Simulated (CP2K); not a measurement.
Convergence series on ReSe2 (P-1, 12 atoms in the cell)

```yaml
crystal:
  lattice:
    - [6.64418, 0.00000, 0.00000]
    - [-3.26857, 5.92411, 0.00000]
    - [-1.75558, -1.23030, 6.73390]
  atoms:
    - { symbol: Re, position: [0.06447, 0.31542, 0.49158] }
    - { symbol: Re, position: [0.93553, 0.68458, 0.50842] }
    - { symbol: Re, position: [0.48720, 0.29130, 0.49721] }
    - { symbol: Re, position: [0.51280, 0.70870, 0.50279] }
    - { symbol: Se, position: [0.25267, 0.38404, 0.22109] }
    - { symbol: Se, position: [0.74733, 0.61596, 0.77891] }
    - { symbol: Se, position: [0.72564, 0.34266, 0.25329] }
    - { symbol: Se, position: [0.27436, 0.65734, 0.74671] }
    - { symbol: Se, position: [0.22333, 0.10891, 0.71206] }
    - { symbol: Se, position: [0.77667, 0.89109, 0.28794] }
    - { symbol: Se, position: [0.75174, 0.13469, 0.68532] }
    - { symbol: Se, position: [0.24826, 0.86531, 0.31468] }
```

Method: LDA (Pade form), GPW, DZVP-MOLOPT-SR-GTH basis, GTH-PADE potentials (GTH_POTENTIALS) run with CP2K.

The starting cell comes from a database of computed structures (which also holds hypothetical and non-ambient phases and stackings), without a prior relaxation at this level. Spin-orbit coupling is off. Values carry the incompleteness of an atom-centred basis. In the base run, with a pressure of about -7 GPa the cell is away from its equilibrium volume at this level.

Held fixed: CUTOFF = 500 Ry; REL_CUTOFF = 40 Ry; KPOINTS/SCHEME = MONKHORST-PACK 3 3 3; XC_FUNCTIONAL = PADE; Re/BASIS_SET = DZVP-MOLOPT-SR-GTH-q15; Re/POTENTIAL = GTH-PADE-q15; Se/BASIS_SET = DZVP-MOLOPT-SR-GTH-q6; Se/POTENTIAL = GTH-PADE-q6; METHOD = GPW; EPS_DEFAULT = 1e-10; NGRIDS = 5; SCF_GUESS = ATOMIC; MAX_SCF = 100; ADDED_MOS = 18; MIXING/METHOD = BROYDEN_MIXING; MIXING/ALPHA = 0.4; MIXING/NBUFFER = 12; MIXING/BETA = 1 1/bohr.

ΔF is the free energy per atom less that of the last row (1e-12).

The series runs over EPS_SCF = 0.1; 0.01; 0.001; 0.0001; 1e-05; 1e-06; 1e-08; 1e-10; 1e-12.

**Question.** From which setting on does the largest force stay within 0.01 eV/Å of the last one?

**Answer.** From EPS_SCF = 0.001 on; the one before it is off by 0.043 eV/Å. The value it settles on is 0.871 eV/Å at this level of theory and with the other settings as held.

**Question.** From which setting on does the gap on the mesh stay within 0.01 eV of the last one?

**Answer.** From EPS_SCF = 0.01 on; the one before it is off by 0.062 eV. The value it settles on is 1.185 eV at this level of theory and with the other settings as held.

| EPS_SCF | ΔF (meV/atom) | pressure (GPa) | largest force (eV/Å) | gap on the mesh (eV) | iterations |
|---|---|---|---|---|---|
| 0.1 | 21.1 | -6.66 | 0.425 | 1.247 | 2 |
| 0.01 | 0.23 | -7.28 | 0.827 | 1.188 | 5 |
| 0.001 | 0.00 | -7.34 | 0.868 | 1.185 | 8 |
| 0.0001 | 0.00 | -7.34 | 0.871 | 1.185 | 10 |
| 1e-05 | 0.00 | -7.34 | 0.871 | 1.185 | 12 |
| 1e-06 | 0.00 | -7.34 | 0.871 | 1.185 | 15 |
| 1e-08 | 0.00 | -7.34 | 0.871 | 1.185 | 20 |
| 1e-10 | 0.00 | -7.34 | 0.871 | 1.185 | 26 |
| 1e-12 | 0.00 | -7.34 | 0.871 | 1.185 | 30 |

Gaps are taken between levels on the mesh.
